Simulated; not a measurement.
# CdGa2Te4: response to strain

Base system: CdGa$_{2}$Te$_{4}$ (space group I-4, No. 82; a = 6.105 Å, c = 11.788 Å). Axes: x, y, z lie along a, b, c of the conventional cell.

Strains are applied to the cell and any free atomic positions relax.

Calculations: plane-wave PAW DFT at the PBEsol level (unnamed code 420 eV), scalar-relativistic without spin-orbit coupling.

Notes on the quantities. energy relative to the base: free energy F.

| uniaxial strain ε_xx (%) | energy relative to the base (meV/atom) |
|---|---|
| -3 | 4.1 |
| -2.25 | 2.3 |
| -1.5 | ? |
| -0.75 | 0.2 |
| 0 | 0.0 |

### Question
Fit ΔE = Aε² + Bε³ (ε in %) to the rows shown and predict the withheld row.

### Answer
Least squares on the printed values gives A = 0.436 and B = -0.0068 meV/atom (largest residual 0.0 meV/atom); this predicts 1.0 meV/atom, and the run gives 1.0 meV/atom, in agreement.

Stability against distortions was not tested.
